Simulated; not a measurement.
Band offset of MgTe/CdTe (111) on CdTe by the potential line-up, from a (111) superlattice of 4 double layers of MgTe and 5 of CdTe (both in the zinc blende type), in-plane lattice that of CdTe; the cell holds Mg4Te9Cd5 (MgTe held in this type, which need not be the stable form). Offsets are the edge of CdTe less that of MgTe.

Values marked by level come from PBE (plane waves to 420 eV, PAW); HSE06 (plane waves to 420 eV, PAW). Geometries and values that name no level are of the first. Spin–orbit coupling is left out; with elements this heavy it can move edges by tenths of an eV. Its k-point mesh 6×6×1, Fermi–Dirac width 0.01 eV. HSE06 ran on meshes of its own (6×6×2); its edges and gaps are taken over the mesh and over extra points off it, mostly where PBE has its edges.

| quantity (eV) | MgTe | CdTe |
|---|---|---|
| valence edge over the bulk's mean potential (HSE06) | -0.946 | -0.665 |
| conduction edge over the same (HSE06) | 2.004 | 0.752 |

In the superlattice the mean electrostatic potential energy in CdTe lies +0.224 eV against that in MgTe (PBE).

### Question
Work out the offsets and the type of alignment.

### Answer
Valence: -0.665 − (-0.946) + (+0.224) = +0.51 eV. Conduction: 0.752 − (2.004) + (+0.224) = -1.03 eV. The junction is type I (straddling).
